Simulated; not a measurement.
## Response to strain in SnSe2

Take SnSe2 in the CdI2 type structure (space group P-3m1, No. 164; a = 3.840 Å, c = 6.006 Å; layered, stacked along the Cartesian z axis) as the base. Axes: x lies along a and z along c of the hexagonal cell.

Strains are applied to the cell and any free atomic positions relax; under biaxial strain the out-of-plane vector relaxes too.

Level of theory: plane-wave PAW DFT at the PBE-D3(BJ) level (unnamed code 420 eV), without spin-orbit coupling.

Notes on the quantities. pressure: mean of the normal stresses, compression positive.

| variant | smallest direct gap | band gap | gap character | pressure |
|---|---|---|---|---|
| base | 0.82 eV | 0.36 eV | indirect, K–Γ (79 % along) → k = (0, 0.400, 1/3) in the run's primitive reciprocal basis | 0.00 GPa |
| biaxial strain −3.68 %, plane normal [001], relaxed out of plane | (withheld) | 0.36 eV | indirect, k = (0, 0.100, 0.167) in the run's primitive reciprocal basis → L–M (17 % along) | 3.29 GPa |
| biaxial strain +0.97 %, plane normal [001], relaxed out of plane | 0.58 eV | 0.27 eV | indirect, K–Γ (79 % along) → k = (0, 0.400, -1/3) in the run's primitive reciprocal basis | -0.68 GPa |
| biaxial strain +2.44 %, plane normal [001], relaxed out of plane | (withheld) | 0.11 eV | indirect, K–Γ (79 % along) → k = (0, 0.400, -1/3) in the run's primitive reciprocal basis | -1.53 GPa |
| biaxial strain +3.65 %, plane normal [001], relaxed out of plane | – | zero | – | -2.1 GPa |
| isotropic strain −5.42 % | – | zero | – | 10.2 GPa |
| isotropic strain −1.14 % | 0.95 eV | 0.29 eV | indirect, K–Γ (79 % along) → k = (0, 0.400, 1/3) in the run's primitive reciprocal basis | 1.52 GPa |
| uniaxial strain ε_yy = +1.69 % | (withheld) | 0.33 eV | indirect, Γ–C (21 % along) → k = (0.400, 0, -1/3) in the run's primitive reciprocal basis | -0.80 GPa |
| uniaxial strain ε_yy = +3.63 % | (withheld) | 0.29 eV | indirect, Γ–C (21 % along) → k = (0.400, 0, -1/3) in the run's primitive reciprocal basis | -1.61 GPa |
| tensor shear ε_xz = +0.87 % | 0.82 eV | 0.36 eV | indirect, k = (0.100, 0.100, 0) in the run's primitive reciprocal basis → k = (0.400, 0, -1/3) in the run's primitive reciprocal basis | 0.02 GPa |

Task: What belongs in the blanks?

Result: 
- biaxial strain −3.68 %, plane normal [001], relaxed out of plane, smallest direct gap: 1.10 eV
- biaxial strain +2.44 %, plane normal [001], relaxed out of plane, smallest direct gap: 0.22 eV
- uniaxial strain ε_yy = +1.69 %, smallest direct gap: 0.67 eV
- uniaxial strain ε_yy = +3.63 %, smallest direct gap: 0.51 eV

The mesh was chosen for an insulator and is coarse for the gapless case. No phonon test of stability was made. All final runs are without spin polarisation. The zero or small gap of SnSe2 under biaxial strain +0.97 %, plane normal [001], relaxed out of plane, SnSe2 under biaxial strain +2.44 %, plane normal [001], relaxed out of plane, SnSe2 under biaxial strain +3.65 %, plane normal [001], relaxed out of plane and SnSe2 under isotropic strain −5.42 % can change with the level of theory. k-point labels follow each cell's own Brillouin zone.
